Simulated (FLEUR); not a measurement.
Several settings converged on Os (P-3m1, 2 atoms in the cell)

```
CELL_PARAMETERS angstrom
      1.35817    -2.35243     0.00000
      1.35817     2.35243     0.00000
      0.00000     0.00000     4.29840
ATOMIC_POSITIONS crystal
  Os 0.33333 0.66667 0.26163
  Os 0.66667 0.33333 0.75000
```

Base method: PBE, all-electron FLAPW (FLEUR), scalar-relativistic valence.

Base settings: Kmax = 4.4 1/bohr; GmaxXC = 17.6 1/bohr; xcFunctional = pbe; jspins = 1; l_soc = F; mode = hist; fermiSmearingEnergy = 0.00367493 Htr; mesh (inpgen div1-3) = 6 6 4; inpgen gamma flag = true; Gmax = 17.6 1/bohr.

Core times come from one kind of shared machine, to one figure; runs under 30 s give none.

**The k-point mesh at a smearing width of 0.02 eV**

In this ladder: fermiSmearingEnergy = 0.00073499 Htr. Moved along: kpt_gamma.

Only quantities that move along the ladder and can be compared are tabulated.

```csv
kpt_div,free energy less the last step's (meV/atom),largest difference of a force vector from the last step's (eV/Å),core time / last (rough)
5 5 3,59.17,0.015,–
7 7 4,34.33,0.255,0.1
10 10 6,7.77,0.109,0.3
15 15 9,-4.15,0.021,0.7
18 18 10,0.00,0.000,1
```

Coarsest kpt_div that holds the forces within 0.01 eV/Å: not settled: the last two steps still differ by 0.021 eV/Å, over half the tolerance, so the ladder does not show it.

Coarsest kpt_div that holds the free energy within 5 meV/atom: not settled: the last two steps still differ by 4.1 meV/atom, over half the tolerance, so the ladder does not show it.

**The width of Fermi-Dirac smearing**

In this ladder: kpt_div = 10 10 7.

Narrow widths need finer meshes than wide ones, so the last steps can hold mesh noise.

Only quantities that move along the ladder and can be compared are tabulated; pressure and forces are left out, as mesh noise rules them at narrow widths.

| fermiSmearingEnergy | free energy less the last step's (meV/atom) | energy extrapolated to zero width less the last step's (meV/atom) | core time / last (rough) |
|---|---|---|---|
| 0.0367493 Htr | -1235.58 | 92.58 | 1 |
| 0.0183747 Htr | -265.09 | 20.72 | 0.9 |
| 0.0110248 Htr | -84.41 | 1.36 | 1 |
| 0.00367493 Htr | 0.00 | 0.00 | 1 |

Widest fermiSmearingEnergy that holds the free energy within 5 meV/atom: not settled: the last two steps still differ by 84 meV/atom, over half the tolerance, so the ladder does not show it.

Widest fermiSmearingEnergy that holds the energy extrapolated to zero width within 2 meV/atom: not settled: the last two steps still differ by 1.4 meV/atom, over half the tolerance, so the ladder does not show it.

The extrapolation to zero width removes most of the smearing's effect on the energy.

On the base run: the starting cell has typed, rounded lattice constants, without a prior relaxation at this level. Its lattice was rescaled by up to half a per cent. One atom was moved a little off its site on purpose. Spin polarisation is off. Values depend on the basis (sphere radii, cutoffs, local orbitals), which need not be converged.

Left out of this page: 2 runs of the series outside the window shown, repeating another row's setting, or not comparable.
